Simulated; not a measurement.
Consider AlAs in the zinc blende structure (space group F-43m, No. 216; a = 5.6780 Å).

The other end (x = 1) is InAs in the zinc blende structure (space group F-43m, No. 216): 28.50 Å³/atom, gap 0.08 eV.

The values are results of r2SCAN (PAW; 500 eV plane waves; without spin-orbit coupling), not measurements.

In replaces a fraction x of Al; each row is one arrangement (x, atoms in the cell, starting space group or random), fully relaxed.

One change was made to it. Results:

```json
[
 {"quantity": "volume per atom", "base": "22.88 Å³", "after": "25.47 Å³"},
 {"quantity": "mean first-shell distances", "base": "–", "after": "Al–As 2.472 Å (end compound 2.459 Å), In–As 2.630 Å (end compound 2.645 Å)"},
 {"quantity": "band gap", "base": "1.82 eV", "after": "1.19 eV"},
 {"quantity": "gap character (in this cell's own zone, which can be folded)", "base": "–", "after": "direct at Γ"},
 {"quantity": "valence-band top at Γ (three highest levels, from the VBM)", "base": "0.00, 0.00, 0.00 eV", "after": "0.00, -0.10, -0.16 eV"}
]
```

Question: Which of these changes matches the shifts?
(A) x(In) = 0.75, 8 atoms, Pmm2
(B) x(In) = 0.333, 6 atoms, Imm2
(C) x(In) = 0.75, 8 atoms, I-42m
(D) x(In) = 0.5, 8 atoms, Cm

Answer: D, x(In) = 0.5, 8 atoms, Cm. For comparison, the band gap in the other runs: x(In) = 0.75, 8 atoms, I-42m gives 0.67 eV; x(In) = 0.75, 8 atoms, Pmm2 gives 0.60 eV; x(In) = 0.333, 6 atoms, Imm2 gives 1.62 eV.

These are small ordered cells, not random alloys; other orderings at the same x differ. Stability against distortions was not tested. A zero or small gap of InAs can be the functional's error rather than a property of the material. k-point labels follow each cell's own Brillouin zone.
